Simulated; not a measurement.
## A computed series for Lu: response to strain

The parent structure is Lu in the hcp (Mg type) structure (space group P6_3/mmc, No. 194; a = 3.5061 Å, c = 5.4821 Å; relaxed with 0.1 eV smearing). Axes: x lies along a and z along c of the hexagonal cell.

Strains are applied to the cell and any free atomic positions relax; under biaxial strain the out-of-plane vector relaxes too.

The values are results of Kohn–Sham DFT with the PBE functional, run with PAW and 420 eV plane waves, no SOC, earlier PAW set, not measurements.

Notes on the quantities. in-plane stress: mean in-plane stress (compression positive).

```csv
variant,volume per atom,in-plane stress
base,29.18 Å³,–
"biaxial strain −4.15 %, plane normal [001], relaxed out of plane",27.43 Å³,+5.0 GPa
"biaxial strain −3.20 %, plane normal [001], relaxed out of plane",27.81 Å³,+3.8 GPa
"biaxial strain −3.15 %, plane normal [001], relaxed out of plane",[?],+3.7 GPa
"biaxial strain −1.14 %, plane normal [001], relaxed out of plane",28.68 Å³,+1.3 GPa
"biaxial strain −0.43 %, plane normal [001], relaxed out of plane",[?],+0.5 GPa
"biaxial strain −0.36 %, plane normal [001], relaxed out of plane",[?],+0.4 GPa
"biaxial strain +2.51 %, plane normal [001], relaxed out of plane",30.32 Å³,-2.5 GPa
isotropic strain −1.80 %,27.63 Å³,–
uniaxial strain ε_zz = +1.05 %,29.49 Å³,–
```

Question: Complete the table.

Answer: 
- biaxial strain −3.15 %, plane normal [001], relaxed out of plane, volume per atom: 27.83 Å³
- biaxial strain −0.43 %, plane normal [001], relaxed out of plane, volume per atom: 28.99 Å³
- biaxial strain −0.36 %, plane normal [001], relaxed out of plane, volume per atom: 29.02 Å³

Stability against distortions was not tested.
